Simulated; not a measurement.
Formation energies of neutral defects against the elements (graphite for carbon, diatomic gases, S8), in bcc W (eV), each at one geometry relaxed with PBE and evaluated with PBE, r2SCAN. Cell and caveats: 54-site cell; 4×4×4 shifted k-points; no spin–orbit coupling; no Hubbard U; finite-size errors of tenths of an eV; the relaxation kept the symmetry of the starting site.

```
defect            x: PBE (eV)  y: r2SCAN (eV)
----------------  -----------  --------------
Ti on the W site        -0.84           -0.86
Ta on the W site        -0.48           -0.58
Al on the W site        -0.08           -0.09
Re on the W site         0.18            0.15
Si on the W site         0.34            0.46
Cr on the W site         0.37            0.73
Cu on the W site         1.26            1.49
S on the W site          2.24            2.62
Ru on the W site         0.78               ?
```

**Question.** Fit a straight line to the 8 complete rows and predict the last.

**Answer.** Means: x = 0.374, y = 0.490; Sxx = 6.715, Sxy = 7.743. Slope 7.743 / 6.715 = 1.15, intercept 0.490 − 1.15 × 0.374 = 0.06 eV; the rows scatter by 0.12 eV about the line, and R² = 0.99. Prediction: 0.06 + 1.15 × 0.78 = 0.96 eV. The calculation gave 0.92 eV, 0.04 eV below the line, within its scatter.
